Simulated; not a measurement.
Al on the (111) surface of silicon (2x2 Si adatom at T4; a constructed slab, bottom: 4 H on 4 bottom sites), one in a cell of 52 Å², started at the site 'over Si at depth 1.3 Å'

Calculation: PBE (plane waves to 420 eV, PAW).

Set-up: 38 atoms, 12.9 Å thick at the start with caps and adatoms under the adsorbate (thin: gaps and levels are the slab's own); mesh 3x3x1; 0.01 eV smearing; dipole correction on; 20 atoms held, the rest relaxed; symmetry of the start imposed; spin-polarised, ending with about 0.8 μB a cell, a value that depends on the mesh; orders that need a larger cell were not tried, no spin-orbit, no U, no dispersion correction. The slab shows no gap over 0.04 eV on its mesh. At the end it is bonded to 2 Si. In PBE this state lies 0.56 eV over the lowest of the starts that converged ('bridge Si-Si (span 4.5 Å)', where the adsorbate broke or entered a bond of the host).

```yaml
adsorption energy against an atom of fcc Al: 1.24 eV
work_function_of_the_top_face: 4.68 eV
change_of_the_step_from_the_bottom_to_the_top_vacuum_level_against_the_clean_slab: -0.11 eV
energy_released_by_relaxation: 0.35 eV
height of the binding atom over the mean of the host atoms within 0.3 Å of the top one: 1.237 Å
nearest_host_atoms_of_the_binding_atom: Si at 2.61 Å, Si at 2.67 Å, Si at 3.98 Å
largest_move_of_a_host_atom: 0.18 Å
caution: the clean host was not checked against rearrangement in a larger or rattled cell
cost: very roughly 14 core-minutes
```

A negative adsorption energy means that the adsorbate is more stable on the surface than in its reference.
